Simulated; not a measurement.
Cell and atoms of liquid or glassy (it is in mid-quench) Ge₁₂Sb₁₂Te₃₀: The frame is taken from the quench, at a set temperature of 797 K (mean kinetic temperature of the ramp that ends there 862 K), run with the CHGNet potential and a short-range wall. The volume is set by the preparation, not predicted. It is a model cell: composition and starting density were chosen by hand, and all elements were melted together. Levels lie close to the Fermi energy in this frame, and no moments were tried. The stretch lasted under a few ps.

```xyz
54
Lattice="11.8978 0.0000 0.0000 0.0000 11.8978 0.0000 0.0000 0.0000 11.8978" Properties=species:S:1:pos:R:3 pbc="T T T"
Ge     6.9588     7.8503     1.2947
Ge     2.3183     3.6535     2.5539
Ge     8.9192     1.7760     8.2712
Ge    10.2281     6.7963     0.7985
Ge     4.2069    10.4873     9.7198
Ge     4.4349    10.7946     6.6697
Ge    11.4660     6.8217     7.1724
Ge     1.7195    11.5458    10.8738
Ge     4.3596     4.1236     9.5139
Ge     3.5962     1.5747     3.6444
Ge    11.8617     3.4415     6.2282
Ge    10.7307     9.3970     0.4116
Sb    10.4708    11.7232     2.4031
Sb     6.0693     0.1030     0.1704
Sb     6.2806     5.1190     5.0060
Sb     1.2695     9.2102     3.8723
Sb     2.0359     8.6343     0.0881
Sb     4.4951     7.7560     8.1326
Sb     9.4224     8.0166     3.9319
Sb     8.6599     7.4063    10.4838
Sb     6.2339     3.9139     1.8468
Sb    10.4348     9.4631     9.0028
Sb     0.5956     7.3322     9.6187
Sb     6.5682     0.0324     8.2026
Te     4.8959     6.3558     2.6500
Te     0.5881     6.1090     3.3510
Te     8.6276     7.7984     7.0725
Te    11.0649     0.2751    11.4536
Te     9.2394     5.0599     4.0732
Te     1.5167    10.1685     8.3807
Te     2.0291     0.0167     5.7640
Te     9.2348     4.3971     1.3210
Te    11.6030     0.5247     8.3513
Te    10.5262     4.5957     8.0976
Te     7.1772     1.2585     2.6695
Te     7.9945     1.7382    10.6663
Te     4.5265     9.6756     1.5258
Te     4.5100     7.4552    10.8179
Te     7.2583     4.0427     7.3642
Te     5.7155     0.9946     5.7322
Te     2.2192     5.4811     7.8344
Te     3.7290     3.3796     0.3164
Te     2.3801    11.6313     1.7931
Te     6.6514     8.3269     5.1628
Te     9.4544     1.4267     4.8715
Te     8.3343    10.2050    10.9571
Te     3.0238     3.5450     5.5357
Te    10.5525    10.2632     5.3854
Te    11.8914     2.1480     3.3547
Te     0.9344     5.5271     0.1109
Te     3.3806     8.1219     5.4871
Te     3.8660     1.4948     9.3098
Te     6.4973     5.1400    10.7642
Te     7.6207    10.2724     2.9160
```

The numbers are results of PBE-D3(BJ), scalar-relativistic without spin-orbit coupling, PAW (unnamed code default set, large-core Te) (plane waves to 420 eV), not measurements. Sampling: one k-point at (1/4, 1/4, 1/4); Fermi-Dirac width 0.1 eV; no spin polarisation. One k-point is coarse where levels lie close to the Fermi energy, as here: forces can move by some tenths of an eV/Å on a denser mesh.

Question: What static pressure (without the ions' kinetic part) does the frame have on this sampling and cutoff?

Answer: 0.70 GPa

Question: Which atoms bear the largest forces, and how large is the r.m.s. force component?

Answer: Te34 (1.53 eV/Å along [-0.41, -0.24, 0.88]), Ge7 (1.47 eV/Å along [0.27, 0.38, -0.89]), Te36 (1.33 eV/Å along [0.00, 0.63, 0.77]), Te33 (1.28 eV/Å along [-0.49, 0.76, -0.43]), Ge3 (1.22 eV/Å along [-0.03, -0.20, -0.98]), Ge6 (1.17 eV/Å along [-0.78, -0.54, -0.32]), Te38 (1.09 eV/Å along [0.32, -0.38, 0.87]), Te53 (1.07 eV/Å along [0.94, 0.01, 0.34]). The r.m.s. component is 0.47 eV/Å.
